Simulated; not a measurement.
**Nearest-neighbour hop of the Zn vacancy in zinc-blende ZnTe, charge state -2**

System: Zn vacancy in zinc-blende ZnTe (charge state -2). All values below come from PBE, PAW (plane waves to 420 eV).

64-site cell at the relaxed PBE lattice, one k-point at (0.250, 0.250, 0.250), smearing 0.01 eV, spin-restricted, no finite-size correction. Static, classical nuclei. Spin-orbit coupling is left out. The charge state is imposed; whether it is stable for some Fermi level was not computed. Forms of the defect that were not tried may lie lower.

Barriers: single points on a 2×2×2 k-point mesh shifted by half a step at the bands' geometries.

```csv
Route,Start site over the lowest site run (eV),Hop (Å),Forward barrier (eV),Backward barrier (eV),Neighbours at the start,Neighbours at the saddle,Saddle order,"Forward, on the band's own sampling (eV)"
one Zn atom jumps into the vacancy from a nearby Zn site,0.00,4.22,1.29,1.29,"Te at 2.62, 2 Te at 2.70, Te at 2.72 Å","Te at 2.55, 2 Te at 3.00, Te at 3.04, Te at 3.05 Å","not checked, on a symmetry element",1.29
```

Paths come from climbing-image nudged elastic band runs.  A band can be held on a symmetry element, so unchecked saddle points there may be too high.

The whole set of runs took very roughly 4 core-hours.
